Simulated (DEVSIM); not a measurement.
System: Ti/ZrO2/SiO2/p-Si capacitor, at 400 K.

```tsv
layer (left to right)	material	thickness (nm)	Na (cm⁻³)
1	ZrO2	18.0	-
2	SiO2	0.650	-
3	Si	1300	1.9e17
```

Metal gate on the left, work function 4.33 eV. Fixed charge at the semiconductor interface -6.7e11 cm⁻² (in units of +e); no interface traps.

Constants are typed, rounded textbook-type inputs, not results; the design itself was drawn at random and stands for no fabricated device. Values at 300 K; Nc and Nv go as T^1.5, mobilities as T to minus their exponent, the gap by Varshni's rule with the affinity fixed.

```
parameter         ZrO2  SiO2        Si
----------------  ----  ----  --------
gap (eV)           5.7     9     1.124
affinity (eV)      2.6   0.9      4.05
permittivity        25   3.9      11.7
Nc (cm⁻³)            -     -   2.86e19
Nv (cm⁻³)            -     -    3.1e19
Varshni α (eV/K)     -     -  0.000473
Varshni β (K)        -     -       636
```

Simulated with DEVSIM: 1D Poisson equation in equilibrium, Boltzmann statistics, complete ionisation; no quantum confinement or tunnelling. Metal contacts follow the ideal Schottky-Mott rule: no Fermi-level pinning, no interface dipoles.

Question: Tabulate band edges, carrier densities and field at 0.0 V on the gate.

Answer: Energies count from the Fermi level of the right contact; mesh points crowd at the junctions.

```csv
x (μm),Ec (eV),Ev (eV),n (cm⁻³),p (cm⁻³),field (V/cm)
0.000,1.730,-3.970,< 1e2,< 1e2,110000
0.001375,1.746,-3.954,< 1e2,< 1e2,110000
0.004003,1.776,-3.924,< 1e2,< 1e2,110000
0.009300,1.836,-3.864,< 1e2,< 1e2,110000
0.01543,1.907,-3.793,< 1e2,< 1e2,110000
0.01741,1.929,-3.771,< 1e2,< 1e2,110000
0.01827,3.656,-5.344,< 1e2,< 1e2,730000
0.01923,0.542,-0.554,6.5e12,4.9e12,140000
0.02142,0.572,-0.525,2.8e12,1.2e13,130000
0.02605,0.630,-0.466,5.1e11,6.3e13,120000
0.03677,0.741,-0.356,2.0e10,1.6e15,88000
0.07442,0.895,-0.201,2.3e8,1.4e17,9300
0.1457,0.906,-0.191,1.7e8,1.9e17,15
0.2968,0.906,-0.190,1.7e8,1.9e17,≈ 0
0.7883,0.906,-0.190,1.7e8,1.9e17,≈ 0
1.084,0.906,-0.190,1.7e8,1.9e17,≈ 0
1.212,0.906,-0.190,1.7e8,1.9e17,≈ 0
1.272,0.906,-0.190,1.7e8,1.9e17,≈ 0
1.304,0.906,-0.190,1.7e8,1.9e17,≈ 0
1.313,0.906,-0.190,1.7e8,1.9e17,≈ 0
1.317,0.906,-0.190,1.7e8,1.9e17,≈ 0
1.319,0.906,-0.190,1.7e8,1.9e17,≈ 0
```
